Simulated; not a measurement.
Functionals compared on O on the 1x1 (111) surface of ceria (cut with top plane O), one in a 2x2 cell, started at the site 'top Ce', in the program (plane waves, PAW). The structure was relaxed with PBE; the other rows are single points on it, each with its references at the same level. Cutoff 420 eV (500 eV for r2SCAN). The points keep PBE's geometry, so the relaxation of a polaron and the settling of charge on one site are left out. All four functionals used the mesh 3x3x1.

Slab: 37 atoms, 7.8 Å thick at the start under the adsorbate (thin: gaps and levels are the slab's own); k 3x3x1, smearing 0.01 eV, dipole-corrected; 16 atoms held, the rest relaxed; held to the start's symmetry, so lower structures may exist; spin-polarised, ending with about 2.0 μB a cell; orders that need a larger cell were not tried, no spin-orbit, no U, no dispersion correction. These notes are the PBE run's. RPBE: The program's check for a lower electronic state was not made. r2SCAN: The program's check for a lower electronic state was not made. HSE06: The program's check for a lower electronic state was not made. Adsorption energies are against ½ O2(g). A negative adsorption energy means that the adsorbate is more stable on the surface than in its reference.

```csv
functional,adsorption energy (eV),gap of the slab on its k-mesh (eV),highest filled level below the top vacuum level (eV),magnetic moment of the cell (μB)
PBE,2.33,0.63,7.10,2.00
RPBE,2.35,0.65,6.95,2.00
r2SCAN,2.27,0.93,7.13,2.00
HSE06,2.47,1.81,7.45,2.00
```

The program is an electronic-structure code.
